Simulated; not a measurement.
YN under load (space group I4/mmm), r2SCAN, rigid bands run with an electronic-structure code. Condition of this run: biaxial stress in (001) of -6 GPa (compression positive) (the target of the relaxation). Band gap 0.46 eV, N_c = 4.88e18 cm⁻³ and N_v = 1.27e19 cm⁻³ at 300 K, conductivity masses along y (a = (0.00, 2.47, 2.41) Å; b = (2.47, 0.00, 2.41) Å; c = (2.47, 2.47, 0.00) Å) of 0.171 mₑ (electrons) and 1.16 mₑ (holes). Take k_BT = 0.02585 eV.

What built-in voltage has an abrupt junction with N_A = 1e16 and N_D = 1e17 cm⁻³, all dopants ionised?

V_bi = E_g/e − (k_BT/e) ln(N_c N_v/(N_A N_D)) = 0.46 − 0.02585 × 11.03 = 0.17 V, for the computed gap.

What thermal injection velocity √(2k_BT/πm) limits a ballistic channel along the direction named?

1.30e7 cm/s for electrons and 5.00e6 cm/s for holes, a ratio of √(m_h/m_e) = 2.60, for dilute carriers.

Find the intrinsic carrier density and the intrinsic Fermi level.

n_i = √(N_c N_v) exp(−E_g/2k_BT) = 7.87e18 × exp(−8.90) = 1.1e15 cm⁻³. The level lies (k_BT/2) ln(N_v/N_c) = 12 meV from mid-gap (positive towards the conduction band). Each 0.1 eV added to the gap lowers n_i by a factor of 6.9.

Rigid bands with the computed gap; masses take one relaxation time for all states. Spin-orbit coupling is left out; where it splits the top of the valence band, N_v and the p-type Seebeck coefficient come out somewhat high without it. Geometry: cell and atoms relaxed with PBEsol.
